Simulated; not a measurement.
Consider the following.

```xyz
5
Lattice="3.9317 0.0000 0.0000 0.0000 3.9317 0.0000 0.0000 0.0000 3.9726" Properties=species:S:1:pos:R:3 pbc="T T T"
Nb     1.9659     1.9659     1.7540
K      0.0000     0.0000     3.6880
O      1.9659     1.9659     3.6297
O      1.9659     0.0000     1.6337
O      0.0000     1.9659     1.6337
```

No spin polarisation.

Calculations: r2SCAN, no spin-orbit coupling. k-mesh 8×8×8 (Γ-centred); smearing 0.05 eV (Fermi–Dirac).

Predict the band gap, width of the top valence band, gap character and smallest direct gap.


```json
{
 "band_gap": "2.07 eV",
 "width_of_the_top_valence_band": "1.29 eV",
 "gap_character": "indirect, A → Γ",
 "smallest_direct_gap": "2.91 eV"
}
```

Load acts through the strain it causes; cell and atoms are relaxed under it. Stability against distortions was not tested. No other phases were tried under pressure. The cell was made from KNbO$_{3}$ (space group P4mm, No. 99) by this change: pressure 9 GPa. This is not the structure that KNbO3 has at room temperature and ambient pressure.
